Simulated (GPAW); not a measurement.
Troubleshooting GPAW: a failed run on K (Im-3m, 1 atom in the cell). The aim is a self-consistent single point with DFT PBE, plane waves, GPAW PAW datasets PBE (gpaw-data 1.0.1).

Cell that was meant: a = 4.7237 Å, b = 4.7237 Å, c = 4.7237 Å, α = 109.47°, β = 109.47°, γ = 109.47°.

Part of the input:

```python
calc = GPAW(mode={'name': 'pw', 'ecut': 600},
            xc='PBE',
            kpts={'size': (6, 6, 6), 'gamma': True},
            occupations={'name': 'cold', 'width': 0.136},
            nbands=-7,
            symmetry={'symmorphic': False, 'tolerance': 0.0005},
            maxiter=120)
```

Output, abridged:

```
Input parameters:
  kpts: {gamma: True,
         size: (6, 6, 6)}
  maxiter: 120
  mode: {ecut: 600,
         name: pw}
  nbands: -7
  occupations: {name: cold,
                width: 0.136}
  symmetry: {symmorphic: False,
             tolerance: 0.0005}
  xc: PBE

species:
  K:
    name: Potassium
    Z: 19.0
    valence: 9
    core: 10
    charge: 0.0
    file: K.PBE.gz

    # Using partial waves for K as LCAO basis

Reference energy: -16382.253218  # eV

Spin-paired calculation

Convergence criteria:
 Maximum [total energy] change in last 3 cyles: 0.0005 eV / valence electron
 Maximum integral of absolute [dens]ity change: 0.0001 electrons / valence electron
 Maximum integral of absolute [eigenst]ate change: 4e-08 eV^2 / valence electron
 Maximum number of scf [iter]ations: 120

Symmetries present (total): 48
Symmetries with fractional translations: 0
216 k-points: 6 x 6 x 6 Monkhorst-Pack grid + [1/12,1/12,1/12]
16 k-points in the irreducible part of the Brillouin zone
       k-points in crystal coordinates                weights
   0:     0.00000000    0.00000000    0.00000000          1/216
   1:     0.16666667    0.00000000    0.00000000         12/216
   2:     0.16666667    0.16666667   -0.16666667          6/216
   [... 7 lines left out ...]
          ...
  15:     0.50000000    0.50000000    0.50000000          1/216

Wave functions: Plane wave expansion
  Cutoff energy: 600.000 eV
  Number of coefficients (min, max): 2679, 2731
  Pulay-stress correction: 0.000000 eV/Ang^3 (de/decut=0.000000)

Traceback (most recent call last):
   [... frames left out ...]
ValueError: Unknown occupation number object name: cold
```

Question: Read the log: what does the program object to, and what is the fix?

Answer: The fault is the value 'cold' given for the smearing scheme in `occupations`: the key `name` is valid, but GPAW knows no scheme called 'cold'. To fix it, use a name that GPAW knows; its name for cold smearing is 'marzari-vanderbilt'. The program stopped before any SCF iteration.

The sound input it was made from uses Gaussian smearing (Methfessel-Paxton of order 0) instead of cold smearing:
```diff
-            occupations={'name': 'cold', 'width': 0.136},
+            occupations={'name': 'methfessel-paxton', 'width': 0.136, 'order': 0},
```

With that input, the run converged in 12 iterations: free energy E − TS (from the program's reference atoms) -1.2061 eV; Fermi level (on the code's own zero) 0.72 eV; pressure -0.27 GPa (DFT PBE, plane waves, GPAW PAW datasets PBE (gpaw-data 1.0.1)).

On the sound input: the starting cell comes from a database of computed structures (which also holds hypothetical and non-ambient phases and stackings), without a prior relaxation at this level. Its lattice was rescaled by a random factor within 2.5 % of one.
